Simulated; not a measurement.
A structure of BN 2H with hex-I1-pair stacking, 10 layers (in a parent form that need not be the stable one) off equilibrium:

```
CELL_PARAMETERS angstrom
      2.55453     0.00000     0.00000
     -1.27726     2.21229     0.00000
      0.00000     0.00000    21.12291
ATOMIC_POSITIONS crystal
  B  0.00000 0.00000 0.00000
  N  0.00000 0.00000 0.07500
  B  0.33333 0.66667 0.10000
  N  0.33333 0.66667 0.17500
  B  0.00000 0.00000 0.20000
  N  0.00000 0.00000 0.27500
  B  0.33333 0.66667 0.30000
  N  0.33333 0.66667 0.37500
  B  0.00000 0.00000 0.40000
  N  0.00000 0.00000 0.47500
  B  0.66667 0.33334 0.50000
  N  0.66667 0.33334 0.57500
  B  0.00000 0.00000 0.60000
  N  0.00000 0.00000 0.67500
  B  0.66667 0.33334 0.70000
  N  0.66667 0.33334 0.77500
  B  0.00000 0.00000 0.80000
  N  0.00000 0.00000 0.87500
  B  0.66667 0.33334 0.90000
  N  0.66667 0.33334 0.97500
```

Method: PBE (plane waves to 420 eV, PAW). Spin–orbit coupling is left out. Its k-point mesh 9×9×2, Fermi–Dirac width 0.01 eV.

Question: What forces act on the atoms (eV/Å, in the order given), and what is the pressure?

Answer: 
```tsv
atom	Fx	Fy	Fz
B1	0.000	0.000	0.121
N2	0.000	0.000	-0.184
B3	0.000	0.000	-0.101
N4	0.000	0.000	-0.028
B5	0.000	0.000	0.037
N6	0.000	0.000	-0.036
B7	0.000	0.000	0.047
N8	0.000	0.000	0.145
B9	0.000	0.000	0.121
N10	0.000	0.000	-0.184
B11	0.000	0.000	-0.102
N12	0.000	0.000	-0.028
B13	0.000	0.000	0.035
N14	0.000	0.000	-0.042
B15	0.000	0.000	0.043
N16	0.000	0.000	-0.043
B17	0.000	0.000	0.044
N18	0.000	0.000	-0.037
B19	0.000	0.000	0.048
N20	0.000	0.000	0.145
```

Pressure: -0.22 GPa.
